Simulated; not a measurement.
Results of r²SCAN+rVV10 (PAW) for GaSe (model structure, started from the beta GaS type, P6₃/mmc, No. 194, 8 atoms in the cell).

Settings: plane-wave cutoff 560 eV, 12×12×2 k mesh (along the axes of the cell as run), Fermi–Dirac smearing 0.01 eV, scalar-relativistic PAW data made under PBE.

Cell (relaxed at this level):

```yaml
crystal:
  lattice:
    - [3.75319, 0.00000, 0.00000]
    - [-1.87659, 3.25036, 0.00000]
    - [0.00000, 0.00000, 16.11393]
  atoms:
    - { symbol: Ga, position: [0.33333, 0.66667, 0.17454] }
    - { symbol: Ga, position: [0.66667, 0.33333, 0.67454] }
    - { symbol: Ga, position: [0.66667, 0.33333, 0.82546] }
    - { symbol: Ga, position: [0.33333, 0.66667, 0.32546] }
    - { symbol: Se, position: [0.33333, 0.66667, 0.60266] }
    - { symbol: Se, position: [0.66667, 0.33333, 0.10266] }
    - { symbol: Se, position: [0.66667, 0.33333, 0.39734] }
    - { symbol: Se, position: [0.33333, 0.66667, 0.89734] }
```

Problem. Give the computed band gap.

Solution. 
* **band gap**: 1.47 eV (direct)

Spin–orbit coupling is not included.

Computed values are for the static lattice.

A model structure was made by putting elements into a prototype or built by hand; here it ended with the formula and space group of a phase in our tables.
